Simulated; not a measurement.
Starting structure for Al on the 1x1 (111) surface of fcc Ni, ferromagnetic, one in a 2x2 cell, started at the site 'hollow Ni-Ni-Ni over Ni at depth 2.0 Å'.

```xyz
17
Lattice="4.9771 0.0000 0.0000 -2.4886 4.3103 0.0000 0.0000 0.0000 25.5000" Properties=species:S:1:pos:R:3 pbc="T T T"
Ni     0.0000     1.4368     9.7295
Ni    -1.2443     3.5919     9.7295
Ni     2.4886     1.4368     9.7295
Ni     1.2443     3.5919     9.7295
Ni     1.2443     0.7184    11.7361
Ni     0.0000     2.8736    11.7361
Ni     3.7329     0.7184    11.7361
Ni     2.4886     2.8736    11.7361
Ni     0.0000     0.0000    13.7639
Ni    -1.2443     2.1552    13.7639
Ni     2.4886     0.0000    13.7639
Ni     1.2443     2.1552    13.7639
Ni     0.0000     1.4368    15.7705
Ni    -1.2443     3.5919    15.7705
Ni     2.4886     1.4368    15.7705
Ni     1.2443     3.5919    15.7705
Al     1.2443     2.1552    17.8305
```

The numbers are results of PBE (plane waves to 420 eV, PAW), not measurements.

Set-up: 17 atoms, 6.0 Å thick at the start under the adsorbate (thin: gaps and levels are the slab's own); mesh 7x7x1; 0.1 eV smearing; dipole correction on; 8 atoms held, the rest relaxed; start symmetry kept, larger cells not searched; spin-polarised, no spin-orbit, no U, no dispersion correction. Held atoms (counted from 1): 1, 2, 3, 4, 5, 6, 7, 8.

### Question
Which atoms move most when this structure relaxes, how far, and what energy is gained?

### Answer
the energy falls by 0.14 eV. The run ends with a moment of 9.3 μB a cell. At the end it is bonded to 3 Ni. In PBE it is, or lies within 0.03 eV of, the lowest of the starts that converged. Moves over a fifth of the largest (Å, atoms counted from 1):

```
atom    Δx    Δy     Δz
----  ----  ----  -----
Al17  0.00  0.00  -0.21
Ni14  0.00  0.00   0.07
```

Path of the relaxation:

| step | E − E_final (eV) | largest force component (eV/Å) |
|---|---|---|
| 1 | 0.139 | 1.037 |
| 2 | 0.055 | 0.668 |
| 3 | 0.004 | 0.217 |
| 4 | 0.001 | 0.098 |
| 5 | 0.000 | 0.002 |
| 6 | 0.000 | 0.002 |
